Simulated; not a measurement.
The reference is Ca in the fcc (Cu type) structure (space group Fm-3m, No. 225; a = 5.527 Å).

Now apply this change: a hydrostatic pressure of 1.8 GPa.

Levels (PAW): PBE (420 eV, without spin-orbit coupling); r2SCAN (500 eV, scalar-relativistic without spin-orbit coupling).

The geometry is relaxed with PBE.

| Quantity | Value |
|---|---|
| PBE pressure | 1.8 GPa |

Q: How does going to r2SCAN change the pressure?

A: The pressure increases by 0.6 GPa (1.8 GPa → 2.4 GPa).

Single points use the geometry relaxed with PBE. Their cutoffs differ, which shifts pressures a little. Load acts through the strain it causes; cell and atoms are relaxed under it. No phonon test of stability was made.
